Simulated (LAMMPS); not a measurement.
One boundary with several potentials: a symmetric tilt boundary about [001] in Cu (fcc), boundary plane (11 2 0) of one grain on (11 -2 0) of the other, Σ125.

The levels:
- EAM-type CuNi.eam.alloy: classical force field (static), pair style eam/alloy, file CuNi.eam.alloy (LAMMPS); Onat and Durukanoglu, J Phys Cond Matt, 26, 035404 (2014)
- EAM-type Cu_mishin1.eam.alloy: classical force field (static), pair style eam/alloy, file Cu_mishin1.eam.alloy (LAMMPS); Mishin, Phys Rev B, 63, 224106 (2001)
- EAM-type smf7: classical force field (static), pair style eam, the elements' _smf7.eam files (smf7) (LAMMPS); Foiles, Phys Rev B 32, 7685 (1985)

```tsv
potential	energy	excess volume	lattice constant
EAM-type CuNi.eam.alloy	0.855 J/m²	0.24 Å	3.615 Å
EAM-type Cu_mishin1.eam.alloy	0.865 J/m²	0.21 Å	3.615 Å
EAM-type smf7	0.833 J/m²	0.21 Å	3.615 Å
```
